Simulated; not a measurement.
# CaF2: response to strain

The parent structure is CaF$_{2}$ in the fluorite structure (space group Fm-3m, No. 225).

```
CELL_PARAMETERS angstrom
      0.00000     2.71026     2.71026
      2.71026     0.00000     2.71026
      2.71026     2.71026     0.00000
ATOMIC_POSITIONS crystal
  Ca 0.00000 0.00000 0.00000
  F  0.25000 0.25000 0.25000
  F  0.75000 0.75000 0.75000
```

Cartesian axes are those of the cell as printed.

Strains are applied to the cell and any free atomic positions relax; under biaxial strain the out-of-plane vector relaxes too; under stress the whole cell relaxes.

The values are results of PBEsol/PAW, without spin-orbit coupling, not measurements.

Notes on the quantities. pressure: mean of the normal stresses, compression positive; energy relative to the base: free energy F.

```json
[
 {"change": "base", "pressure": "0.00 GPa", "energy relative to the base": "0 meV/atom", "volume per atom": "13.27 Å³", "space group": "Fm-3m (No. 225)"},
 {"change": "biaxial strain −1.45 %, plane normal [001], relaxed out of plane", "pressure": "1.88 GPa", "energy relative to the base": "+3.3 meV/atom", "volume per atom": "13.00 Å³", "space group": "I4/mmm (No. 139)"},
 {"change": "biaxial strain +0.62 %, plane normal [001], relaxed out of plane", "pressure": "-0.76 GPa", "energy relative to the base": "+0.6 meV/atom", "volume per atom": "13.39 Å³", "space group": "I4/mmm (No. 139)"},
 {"change": "biaxial strain +2.25 %, plane normal [001], relaxed out of plane", "pressure": "-2.62 GPa", "energy relative to the base": "+7.5 meV/atom", "volume per atom": "13.71 Å³", "space group": "I4/mmm (No. 139)"},
 {"change": "biaxial strain +0.49 %, plane normal [110], relaxed out of plane", "pressure": "…", "energy relative to the base": "+0.3 meV/atom", "volume per atom": "…", "space group": "Immm (No. 71)"},
 {"change": "isotropic strain −0.92 %", "pressure": "2.55 GPa", "energy relative to the base": "+2.8 meV/atom", "volume per atom": "12.91 Å³", "space group": "Fm-3m (No. 225)"},
 {"change": "uniaxial strain ε_yy = −1.31 %", "pressure": "1.17 GPa", "energy relative to the base": "+1.2 meV/atom", "volume per atom": "13.10 Å³", "space group": "I4/mmm (No. 139)"},
 {"change": "tensor shear ε_xy = −0.92 %", "pressure": "0.02 GPa", "energy relative to the base": "+0.4 meV/atom", "volume per atom": "13.27 Å³", "space group": "Immm (No. 71)"},
 {"change": "uniaxial stress, 1 GPa tension along x", "pressure": "–", "energy relative to the base": "+0.3 meV/atom", "volume per atom": "13.32 Å³", "space group": "I4/mmm (No. 139)"},
 {"change": "tensor shear ε_xz = −2.23 %", "pressure": "0.11 GPa", "energy relative to the base": "+2.7 meV/atom", "volume per atom": "13.27 Å³", "space group": "Immm (No. 71)"}
]
```

Some entries are withheld; estimate them.


- biaxial strain +0.49 %, plane normal [110], relaxed out of plane, pressure: -0.47 GPa
- biaxial strain +0.49 %, plane normal [110], relaxed out of plane, volume per atom: 13.35 Å³

A biaxial case was relaxed in a doubled cell and then solved in the primitive one. Beyond what the load breaks, stability against distortions was not tested.
